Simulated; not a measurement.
**Effect of uniaxial strain ε_yy = −0.38 % on Tl**

The parent structure is Tl in the hcp (Mg type) structure (space group P6_3/mmc, No. 194; a = 3.5551 Å, c = 5.5165 Å; relaxed with 0.1 eV smearing). This cell depends strongly on smearing and k-mesh: with 0.05 eV and a 15×15×9 mesh it relaxes to a = 3.521 Å, c = 5.603 Å, a change larger than the strain applied here. Both columns below use the same mesh and smearing. Axes: x lies along a and z along c of the hexagonal cell.

Now apply this change: uniaxial strain ε_yy = −0.38 %, all other strain components held at zero, atoms kept at the parent's fractional coordinates. The forces left on them (0.003 eV/Å, along y) were not relaxed away; doing so could change the shortest distance by an amount comparable to the shift shown.

The values are results of DFT with r2SCAN, PAW potentials and a 500 eV plane-wave cutoff, no SOC, earlier PAW set, not measurements. Γ-centred 19×19×11 mesh, Fermi–Dirac width 0.1 eV.

| quantity | base | changed | shift |
|---|---|---|---|
| volume per atom | 30.19 Å³ | 30.08 Å³ | -0.11 Å³ |
| space group | P6_3/mmc (No. 194) | Cmcm (No. 63) | – |
| shortest interatomic distance | 3.438 Å | 3.433 Å | -0.005 Å |
| energy relative to the base (free energy F) | 0 meV/atom | +0.1 meV/atom | +0.1 meV/atom |
| pressure (mean of the normal stresses, compression positive) | 0.0 GPa | 0.1 GPa | +0.1 GPa |
| band gap | zero | zero | – |
| stress (xx, yy, zz, yz, xz, xy; compression positive) | – | (0.10, 0.15, 0.10, 0.00, 0.00, 0.00) GPa | – |

Cost of the whole job for the changed cell (force check, final SCF and bands): about 2.1 core-minutes (a rough figure).

Stability against distortions was not tested.
